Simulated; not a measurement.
The parent structure is CsPbF$_{3}$ in the cubic perovskite structure (space group Pm-3m, No. 221; a = 4.814 Å). Axes: x, y, z lie along the cube axes.

Calculations: PBEsol (PAW, scalar-relativistic without spin-orbit coupling).

It is then changed as follows: uniaxial strain ε_xx = +2.18 %, all other strain components held at zero; the atoms relax in the strained cell.

**Question.** Predict the stress tensor and what it implies for the stiffness.

**Answer.** Stress of the strained cell less that of the base (GPa, compression positive):
```
  -1.79    0.00    0.00
   0.00   -0.42    0.00
   0.00    0.00   -0.42
```

Then −Δσ_ii/ε with ε = 0.0218 gives secant stiffness values (nonlinear terms included at this strain): C11 ≈ 82 GPa, C12 ≈ 19 GPa and C13 ≈ 19 GPa.

No phonon test of stability was made. Many cubic perovskites are stable only at high temperature; tilts and polar distortions were not tested.
